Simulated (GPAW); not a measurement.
# σyy against uniaxial strain in diamond-structure C (space group 227): C12 (GPAW, PBE)

```xyz
2
Lattice="0.0000 1.7863 1.7863 1.7595 0.0000 1.7863 1.7595 1.7863 0.0000" Properties=species:S:1:pos:R:3 pbc="T T T"
C      1.7595     1.7863     1.7863
C      2.6393     2.6795     2.6795
```

Method: PBE, GPAW PAW datasets PBE (gpaw-data 1.0.1) (plane waves; GPAW). Settings: mode = pw; ecut = 1040 eV; xc = PBE; kpts = 18 18 18; mesh shift (steps) = 0 0 0; occupations.name = fermi-dirac; occupations.width = 0.01 eV; nbands = -6; convergence.density = 1e-06 e/electron; convergence.energy = 1e-06 eV/electron; convergence.bands = -4; symmetry.symmorphic = false; symmetry.tolerance = 0.0005; maxiter = 100. The cell above is the first row's. The rows stretch one cube axis (x) by the strain ε and hold the other two. Stress is positive in tension. In all rows fractional positions and the k mesh are held.

```csv
ε (%),σyy (GPa)
-1.5,-1.68
-1.0,-0.94
-0.5,-0.25
0.0,0.39
0.5,0.99
1.0,1.55
1.5,2.07
2.0,?
```

Question: Fit σyy against ε with a parabola, and predict the withheld value at ε = 2.0.

Answer: Least squares gives σyy = 0.391 + 1.2479·ε - 0.0871·ε². Residuals (row less fit): -0.003, 0.004, 0.005, -0.001, -0.003, -0.002, 0.003; standard error 0.004 (degrees of freedom: 4). The slope at ε = 0, 1.2479 GPa per cent, gives C12 ≈ 100 × 1.2479 = 125 GPa, for the static lattice. At the withheld row, σyy = 0.391 + 1.2479 × 2.0 - 0.0871 × 2.0² = 2.538 GPa. The calculation gives 2.55 GPa, 0.012 GPa above the prediction (0.3 % of the range of σyy in the table). The row lies outside the fitted rows, so this is an extrapolation. From the scatter of the fitted rows alone, a prediction at this place has a standard error of 0.008 GPa, so the miss is 1.5 times that.

Carrying the step between the two nearest rows on in a straight line would have given 2.59, off by 0.04; series whose last step already gives the withheld value aren't shown. The reference cell has the volume at which an earlier scan in this program and functional put its minimum by a fit. The runs keep the symmetry of the cell, so they don't test it for distortions. The stress tensor gives the unstrained cell a pressure of -0.39 GPa, though its energy is close to its minimum there: most of this offset is Pulay stress from the finite plane-wave basis, not a real pressure. By symmetry this strain leaves no force on the atoms; the largest in the rows is 0.000 eV/Å. Cutoffs and mesh are single choices, not tested for convergence of this quantity. Series with a scatter that would blur these digits, or in which a gap closes, are not shown. Strain series were run only where this level's volume lies within 10 % of a first guess from the measured size.
